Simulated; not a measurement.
GaN: response to strain

The reference is GaN in the zinc blende structure (space group F-43m, No. 216; a = 4.4981 Å). Axes: x, y, z lie along the cube axes.

Strains are applied to the cell and any free atomic positions relax; under biaxial strain the out-of-plane vector relaxes too.

Calculations: DFT with PBEsol, PAW potentials and a 420 eV plane-wave cutoff, no spin-orbit coupling.

Notes on the quantities. pressure: mean of the normal stresses, compression positive.

```json
[
 {"case": "base", "band gap": "1.70 eV", "pressure": "0.0 kbar", "volume per atom": "11.38 Å³", "electron mass": "0.15 mₑ (at Γ)"},
 {"case": "biaxial strain −3.00 %, plane normal [001], relaxed out of plane", "band gap": "1.77 eV", "pressure": "57.5 kbar", "volume per atom": "11.04 Å³", "electron mass": "0.18 mₑ out of plane, 0.16 mₑ in plane (at Γ)"},
 {"case": "biaxial strain −2.50 %, plane normal [001], relaxed out of plane", "band gap": "1.76 eV", "pressure": "47.0 kbar", "volume per atom": "11.10 Å³", "electron mass": "0.17 mₑ out of plane, 0.16 mₑ in plane (at Γ)"},
 {"case": "biaxial strain −2.00 %, plane normal [001], relaxed out of plane", "band gap": "1.75 eV", "pressure": "36.9 kbar", "volume per atom": "11.16 Å³", "electron mass": "0.17 mₑ out of plane, 0.16 mₑ in plane (at Γ)"},
 {"case": "biaxial strain −1.50 %, plane normal [001], relaxed out of plane", "band gap": "1.74 eV", "pressure": "27.2 kbar", "volume per atom": "11.21 Å³", "electron mass": "0.17 mₑ out of plane, 0.16 mₑ in plane (at Γ)"},
 {"case": "biaxial strain +0.50 %, plane normal [001], relaxed out of plane", "band gap": "1.64 eV", "pressure": "-8.4 kbar", "volume per atom": "11.43 Å³", "electron mass": "0.15 mₑ (at Γ)"},
 {"case": "biaxial strain +1.00 %, plane normal [001], relaxed out of plane", "band gap": "?", "pressure": "?", "volume per atom": "?", "electron mass": "0.15 mₑ (at Γ)"},
 {"case": "biaxial strain +1.50 %, plane normal [001], relaxed out of plane", "band gap": "1.52 eV", "pressure": "-24.4 kbar", "volume per atom": "11.52 Å³", "electron mass": "0.14 mₑ out of plane, 0.15 mₑ in plane (at Γ)"},
 {"case": "biaxial strain +2.00 %, plane normal [001], relaxed out of plane", "band gap": "1.47 eV", "pressure": "-32.0 kbar", "volume per atom": "11.57 Å³", "electron mass": "0.14 mₑ out of plane, 0.15 mₑ in plane (at Γ)"},
 {"case": "biaxial strain +3.00 %, plane normal [001], relaxed out of plane", "band gap": "1.36 eV", "pressure": "-46.4 kbar", "volume per atom": "11.66 Å³", "electron mass": "0.13 mₑ out of plane, 0.15 mₑ in plane (at Γ)"}
]
```

### Question
What belongs in the blanks?

### Answer

- biaxial strain +1.00 %, plane normal [001], relaxed out of plane, band gap: 1.58 eV
- biaxial strain +1.00 %, plane normal [001], relaxed out of plane, pressure: -16.6 kbar
- biaxial strain +1.00 %, plane normal [001], relaxed out of plane, volume per atom: 11.48 Å³

Effective masses come from finite differences of ±0.01 Å⁻¹. No phonon test of stability was made. This is not the structure that GaN has at room temperature and ambient pressure.
